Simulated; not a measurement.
**SnSe2 under a change: x(O) = 0.625, 12 atoms, Cm**

Base system: SnSe2 in the CdI2 type structure (space group P-3m1, No. 164; a = 3.8403 Å, c = 6.0057 Å; layered, stacked along the Cartesian z axis).

The other end (x = 1) is SnO$_{2}$ in the CdI2 type structure (space group P-3m1, No. 164; a hypothetical phase, not in the database extracts checked; layered, stacked along the Cartesian z axis): 13.72 Å³/atom, gap 1.87 eV; this end may not be an ambient phase.

Perturbation: O replaces 62.5 % of the Se, ordered in a cell of 12 atoms (starting symmetry Cm) and fully relaxed.

Method: PBE-D3(BJ), no spin-orbit coupling. k-mesh 6×6×6 (Γ-centred); smearing 0.05 eV (Fermi–Dirac), for the changed cell.

- Volume per atom: 19.68 Å³ (base 25.57 Å³)
- Density: 5.57 g/cm³ (base 5.99 g/cm³)
- Shortest interatomic distance: 208.2 pm (base 273.0 pm)
- Band gap: 0.36 eV (base 0.36 eV)
- Gap character (in this cell's own zone, which can be folded): direct at Γ
- Valence-band top at Γ (three highest levels, from the VBM): 0.00, -1.03, -1.17 eV
- Mixing energy: +71 meV/atom (against an end that may be hypothetical)
- Deviation of the volume from the linear (Vegard-type) interpolation: +8.4 %
- Bowing parameter b of this ordering, from Eg = [1−x] Eg[0] + x Eg[1] − b x [1−x]: 4.0 eV
- Mean first-shell distances: Se–Sn 2.671 Å (end compound 2.730 Å), O–Sn 2.148 Å (end compound 2.114 Å)

Cost of the whole job for the changed cell (relaxation, final SCF and bands): roughly 19 core-minutes.

These are small ordered cells, not random alloys; other orderings at the same x differ. Whether these cells are dynamically stable was not tested. Labels are those of the standard path for the cell's own space group.
